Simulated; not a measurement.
Starting structure for Pt on the 1x1 (110) surface of zinc-blende InP (cut with top plane In + P), one in a 2x1 cell, started at the site 'top In'.

Host crystal: zinc-blende InP, with a band gap (PBE, scalar-relativistic without spin-orbit coupling).

```yaml
crystal:
  lattice:
    - [8.42871, 0.00000, 0.00000]
    - [0.00000, 5.96000, 0.00000]
    - [0.00000, 0.00000, 27.50000]
  atoms:
    - { symbol: In, position: [0.25000, 0.55028, 0.36260] }
    - { symbol: In, position: [0.75000, 0.55028, 0.36260] }
    - { symbol: P, position: [0.00000, 0.76054, 0.33871] }
    - { symbol: P, position: [0.50000, 0.76054, 0.33871] }
    - { symbol: In, position: [0.00000, 0.97719, 0.42064] }
    - { symbol: In, position: [0.50000, 0.97719, 0.42064] }
    - { symbol: P, position: [0.25000, 0.22817, 0.42353] }
    - { symbol: P, position: [0.75000, 0.22817, 0.42353] }
    - { symbol: In, position: [0.25000, 0.48180, 0.50000] }
    - { symbol: In, position: [0.75000, 0.48180, 0.50000] }
    - { symbol: P, position: [0.00000, 0.73588, 0.50000] }
    - { symbol: P, position: [0.50000, 0.73588, 0.50000] }
    - { symbol: In, position: [0.00000, 0.97718, 0.57935] }
    - { symbol: In, position: [0.50000, 0.97718, 0.57935] }
    - { symbol: P, position: [0.25000, 0.22815, 0.57648] }
    - { symbol: P, position: [0.75000, 0.22815, 0.57648] }
    - { symbol: In, position: [0.25000, 0.55027, 0.63740] }
    - { symbol: In, position: [0.75000, 0.55027, 0.63740] }
    - { symbol: P, position: [0.00000, 0.76053, 0.66129] }
    - { symbol: P, position: [0.50000, 0.76053, 0.66129] }
    - { symbol: Pt, position: [0.25000, 0.55027, 0.74129] }
```

Method: PBE (plane waves to 420 eV, PAW).

Slab: 21 atoms, 8.9 Å thick at the start under the adsorbate (thin: gaps and levels are the slab's own); k 3x4x1, smearing 0.01 eV, dipole-corrected; 8 atoms held, the rest relaxed; start symmetry kept, larger cells not searched; spin-polarised, no spin-orbit, no U, no dispersion correction. Held atoms (counted from 1): 1, 2, 3, 4, 5, 6, 7, 8.

Task: Which atoms move most when this structure relaxes, how far, and what energy is gained?

Result: the energy falls by 3.01 eV; the adsorbate rearranged the host. The run ends with a moment of 0.0 μB a cell. At the end it is bonded to In + 2 P. In PBE it is, or lies within 0.03 eV of, the lowest of the starts that converged. Moves over a fifth of the largest (Å, atoms counted from 1):

| atom | Δx | Δy | Δz |
|---|---|---|---|
| Pt21 | 0.00 | 2.55 | -1.44 |
| In17 | 0.00 | -0.76 | 0.50 |

Path of the relaxation:

```
step  E − E_final (eV)
----  ----------------
1                3.006
4                1.876
6                1.033
9                0.500
12               0.338
15               0.195
17               0.029
21               0.000
```
